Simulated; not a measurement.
PbS (space group Cmcm, No. 63; a cell from a computed database, its experimental status unchecked; a molecular crystal)

```cif
data_Pb4S4
_chemical_formula_sum 'Pb4 S4'
_space_group_name_H-M_alt 'Cmcm'
_space_group_IT_number 63
_space_group_name_Hall '-C 2c 2'
_cell_length_a 4.11135
_cell_length_b 11.62629
_cell_length_c 4.26915
_cell_angle_alpha 90.000
_cell_angle_beta 90.000
_cell_angle_gamma 90.000
loop_
_atom_site_label
_atom_site_type_symbol
_atom_site_symmetry_multiplicity
_atom_site_Wyckoff_symbol
_atom_site_fract_x
_atom_site_fract_y
_atom_site_fract_z
_atom_site_occupancy
Pb1 Pb 4 c 0.00000 0.12684 0.75000 1
S1 S 4 c 0.00000 0.64055 0.25000 1
```
(The calculation used a cell of 4 atoms; values per cell refer to that cell.)

All numbers come from an electronic-structure code, PBE-D3(BJ), PAW, cutoff 420 eV, without spin-orbit coupling, earlier PAW set. Γ-centred 9×9×8 mesh, Fermi–Dirac width 0.05 eV.

- Volume per atom: 25.51 Å³
- Density: 7.79 g/cm³
- Band gap: 1.06 eV, indirect, k = (0.444, -0.444, 3/8) in the run's primitive reciprocal basis → Σ₀–Γ (27 % along)
- Total energy: -6406.302 eV/atom (σ→0; compares only within this code and set-up)

With Pb present, leaving out spin-orbit coupling can change the band edges. Stability against distortions was not tested. The program warned that a D3 coordination switch lies within reach, so dispersion energies are less smooth here. This is not the structure that PbS has at room temperature and ambient pressure.
